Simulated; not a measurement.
Starting structure for a constructed model of the (111) surface of silicon, (√3x√3)R30° Al adatom at H3 (bottom of the slab: 3 H on 3 bottom sites).

```yaml
crystal:
  lattice:
    - [5.80181, 3.34968, 0.00000]
    - [-5.80181, 3.34968, 0.00000]
    - [0.00000, 0.00000, 29.00000]
  atoms:
    - { symbol: Si, position: [0.00000, 0.00000, 0.33248] }
    - { symbol: Si, position: [0.33333, 0.66667, 0.33248] }
    - { symbol: Si, position: [0.66667, 0.33333, 0.33248] }
    - { symbol: Si, position: [0.00000, 0.66667, 0.35970] }
    - { symbol: Si, position: [0.33333, 0.33333, 0.35970] }
    - { symbol: Si, position: [0.66667, 0.00000, 0.35970] }
    - { symbol: Si, position: [0.00000, 0.66667, 0.44138] }
    - { symbol: Si, position: [0.33333, 0.33333, 0.44138] }
    - { symbol: Si, position: [0.66667, 0.00000, 0.44138] }
    - { symbol: Si, position: [0.00000, 0.33333, 0.46860] }
    - { symbol: Si, position: [0.33333, 0.00000, 0.46860] }
    - { symbol: Si, position: [0.66667, 0.66667, 0.46860] }
    - { symbol: Si, position: [0.00000, 0.33333, 0.55028] }
    - { symbol: Si, position: [0.33333, 0.00000, 0.55028] }
    - { symbol: Si, position: [0.66667, 0.66667, 0.55028] }
    - { symbol: Si, position: [0.00000, 0.00000, 0.57750] }
    - { symbol: Si, position: [0.33333, 0.66667, 0.57750] }
    - { symbol: Si, position: [0.66667, 0.33333, 0.57750] }
    - { symbol: Si, position: [0.00000, 0.00000, 0.65918] }
    - { symbol: Si, position: [0.33333, 0.66667, 0.65918] }
    - { symbol: Si, position: [0.66667, 0.33333, 0.65918] }
    - { symbol: Si, position: [0.00000, 0.66667, 0.68640] }
    - { symbol: Si, position: [0.33333, 0.33333, 0.68640] }
    - { symbol: Si, position: [0.66667, 0.00000, 0.68640] }
    - { symbol: H, position: [0.00000, 0.00000, 0.28144] }
    - { symbol: H, position: [0.33333, 0.66667, 0.28144] }
    - { symbol: H, position: [0.66667, 0.33333, 0.28144] }
    - { symbol: Al, position: [0.00000, 0.33333, 0.71856] }
```

Method: PBE (plane waves to 420 eV, PAW).

Slab: 28 atoms, 12.7 Å thick at the start with caps and adatoms (thin: gaps and levels are the slab's own); k 5x5x1, smearing 0.025 eV, dipole-corrected; 6 atoms held, the rest relaxed; start symmetry kept, larger cells not searched; no spin, no spin-orbit, no U. Held atoms (counted from 1): 1, 2, 3, 4, 5, 6.

Task: Which atoms move most when this structure relaxes, how far, and what energy is gained?

Result: the energy falls by 0.41 eV. In PBE it lies 0.11 eV a 1x1 cell over the lowest computed structure of the same composition ((√3x√3)R30° Al adatom at T4). Moves over a fifth of the largest (Å, atoms counted from 1):

```json
[
 {"atom": "Al28", "Δx": "0.00", "Δy": "0.00", "Δz": "0.40"}
]
```

Path of the relaxation:

| step | E − E_final (eV) | largest force component (eV/Å) |
|---|---|---|
| 1 | 0.408 | 1.668 |
| 2 | 0.073 | 0.672 |
| 3 | 0.014 | 0.191 |
| 4 | 0.003 | 0.102 |
| 5 | 0.000 | 0.014 |
| 6 | 0.000 | 0.014 |
